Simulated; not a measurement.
wurtzite GaN, (0001) cell, strained to GaN +1.0% (held in plane at the lattice of GaN strained by +1 %): strain +1.00 and +1.00 % in plane, -0.45 % along the normal after relaxing.

```xyz
4
Lattice="3.2503 0.0000 0.0000 -1.6252 2.8149 0.0000 0.0000 0.0000 5.2200" Properties=species:S:1:pos:R:3 pbc="T T T"
Ga     0.0000     1.8766    -0.0076
N      0.0000     1.8766     1.9703
Ga     1.6252     0.9383     2.6024
N      1.6252     0.9383     4.5803
```

Values marked by level come from PBE (plane waves to 420 eV, PAW); r2SCAN (plane waves to 500 eV, PAW); PBE with spin-orbit coupling (plane waves to 420 eV, PAW); HSE06 (plane waves to 420 eV, PAW); HSE06 with spin-orbit coupling (plane waves to 420 eV, PAW). Geometries and values that name no level are of the first. Values not marked SOC have no spin–orbit coupling; PBE gaps are too small against experiment. Its k-point mesh 12×12×6, Fermi–Dirac width 0.01 eV. HSE06 ran on meshes of its own (9×9×4, 6×6×3); its edges and gaps are taken over the mesh and over extra points off it, mostly where PBE has its edges.

All levels ran on one geometry.

| level | mesh | gap (eV) | valence edge over the mean potential (eV) | conduction edge (eV) |
|---|---|---|---|---|
| PBE | 12×12×6 | 1.61 | 4.00 | 5.61 |
| r2SCAN | 12×12×6 | 2.01 | 3.72 | 5.73 |
| HSE06 | 9×9×4 | ___ | ___ | ___ |
| PBE+SOC | 12×12×6 | 1.61 | 4.00 | 5.60 |
| HSE06+SOC | 6×6×3 | ___ | ___ | ___ |

Complete the blanks.


- HSE06, gap (eV): 2.82
- HSE06, valence edge over the mean potential (eV): 3.19
- HSE06, conduction edge (eV): 6.01
- HSE06+SOC, gap (eV): 2.82
- HSE06+SOC, valence edge over the mean potential (eV): 3.19
- HSE06+SOC, conduction edge (eV): 6.02
